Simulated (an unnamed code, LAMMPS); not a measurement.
Crystalline Al, 864 atoms, one frame of classical dynamics at 600 K, cell scaled from the potential's lattice parameter to the PBE one and held. Cell 24.25 × 24.25 × 24.25 Å, Al864, 864 atoms. Prepared with Mendelev's EAM (Al_mm.eam.fs) run with LAMMPS: 30 ps at 600 K at fixed volume, last frame. 

Basis: localised support functions (accuracy medium) on a full density matrix. k-points: zone centre alone; occupations: Fermi-Dirac, 0.10 eV; spin polarisation not allowed. Scalar-relativistic, no spin-orbit coupling.

Question: Estimate the energy and bonding that PBE, support functions at accuracy medium on the grid of 420 eV (unnamed code) returns for this input.

Answer: 
* **energy of this one frame (with the electrons' smearing term) over the static perfect crystal, per atom**: 87 meV/atom
* **coordination (neighbours within 3.153 Å)**: 0.1 % 8-fold, 0.6 % 9-fold, 7.9 % 10-fold, 33.4 % 11-fold, 58.0 % 12-fold
* **Al-Al bonds, mean ± spread**: 2.853 ± 0.141 Å
* **pressure (static part)**: 2.91 GPa
